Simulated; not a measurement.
How the band gap of TeO2 (P2₁2₁2₁, No. 19) moves with the method

No measured gap is used here.

Q: Put these levels in order of the band gap that they give for TeO2 (P2₁2₁2₁, No. 19), smallest first: HSE06, LDA+SOC, PBEsol.

A: LDA+SOC (2.76 eV), PBEsol (2.91 eV), HSE06 (4.25 eV)

PBEsol and HSE06 are each at their own relaxed cell (PBEsol 15.14, HSE06 16.45 Å³/atom), LDA+SOC at the measured one (15.23 Å³/atom).

Computed values are for a static lattice. Levels without +SOC have no spin–orbit coupling; where heavier elements are present it shifts gaps, mostly down, and can invert bands.  Values are at the level's own equilibrium cell; LDA+SOC at the measured cell. Cutoffs and k meshes differ between the levels. The program's density-functional and Hartree–Fock values are scalar-relativistic unless marked +SOC, with PAW data made under PBE.
